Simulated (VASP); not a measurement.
InP: stress against strain

InP (zinc blende, F-43m, 25.380 Å³/atom and stress up to 0.02 GPa in the relaxed cell, cube axes along x, y and z) under a strain ε along a cube axis (axis z), the other axes held. PBEsol in VASP (plane waves, PAW), 480 eV, 10×10×10 Γ-centred mesh, Gaussian smearing 0.05 eV; ions are relaxed, or left where forces stay under 0.02 eV/Å, within the symmetry of each cell. Stress is positive for a compressed cell.

Here s stands for strain and y for stress zz.

| strain (%) | stress zz (GPa) |
|---|---|
| -3.00 | ? |
| -1.50 | 1.46 |
| -1.00 | 0.98 |
| -0.50 | 0.50 |
| 0.00 | 0.02 |
| 0.50 | -0.45 |
| 1.00 | -0.92 |
| 1.50 | -1.38 |

Problem. Using a straight line, estimate the missing y at s = -3.00 from the other rows, showing the fit.

Solution. Means: s 0, y 0.030. About the means, the sum of products is -6.6350 and the sum of squares of s is 7.0000; the slope is their ratio. Least squares gives y = 0.030 - 0.9479·s. Residuals (row less fit): 0.008, 0.002, -0.004, -0.010, -0.006, -0.002, 0.012; standard error 0.009 (degrees of freedom: 5). The slope gives the elastic constant C11 = 94.8 ± 0.3 GPa (± standard error of the fit, which holds the terms cut off). At the withheld row, y = 0.030 - 0.9479 × (-3.0) = 2.874 GPa. The calculation gives 2.95 GPa, 0.076 GPa above the prediction (1.8 % of the range of y in the table). The row lies outside the fitted rows, so this is an extrapolation. From the scatter of the fitted rows alone, a prediction at this place has a standard error of 0.013 GPa, so the miss is 5.8 times that.

A polynomial of degree 2 through the 12 other runs of the series gives 2.95 there, so most of the miss is curvature that the fit leaves out. Rows are the converged runs of the series near zero and its far end, less any whose ions stayed unrelaxed beside relaxed ones; series whose fitted rows scatter by over a few per cent of the range, as at a crossing or softening among them, aren't shown in this form. Most that stay on the fit to the last digits aren't either.
